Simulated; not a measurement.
Amorphous cells of 8 compositions: the gap between the highest filled and lowest empty level at the zone centre, by PBE and by a single point of r2SCAN on the same geometry (PBE, scalar-relativistic without spin-orbit coupling (plane waves to 420 eV, PAW); r2SCAN at 500 eV). The networks come from melt-quench runs on the CHGNet potential at compositions and starting densities chosen by hand, with anions pushed apart in the CHGNet dynamics, and DFT then relaxed them. The cells are small and were quenched far faster than real films, so single cells scatter. Defect or tail levels can set these gaps. The rows are the first to finish with both values and no moments.

```
cell                           PBE gap x (eV)  r2SCAN gap y (eV)
-----------------------------  --------------  -----------------
A (In15Ga9Sn9O54, 6.19 g/cm3)            0.64               1.11
B (Hf36O70, 9.19 g/cm3)                  1.05               1.25
C (Ga28O42, 4.82 g/cm3)                  1.50               1.96
D (Al32O48, 2.95 g/cm3)                  3.41               4.02
E (Al30O48H6, 3.07 g/cm3)                3.54               4.19
F (Hf18O36, 9.17 g/cm3)                  3.79           withheld
G (Hf10Si10O40, 5.35 g/cm3)              4.38               4.86
H (Hf6Si14O40, 4.35 g/cm3)               4.58               5.11
```

Task: Fit a straight line through the 7 full rows and predict the withheld value for F (Hf18O36, 9.17 g/cm3).

Result: Means: x = 2.729, y = 3.214. Slope = Σ(Δx Δy) / Σ(Δx²) = 16.8 / 15.97 = 1.05; the r.m.s. residual is 0.109. Prediction: 3.214 + 1.05 × (3.79 − 2.729) = 4.33. The run gave 4.23, 0.10 below the line.
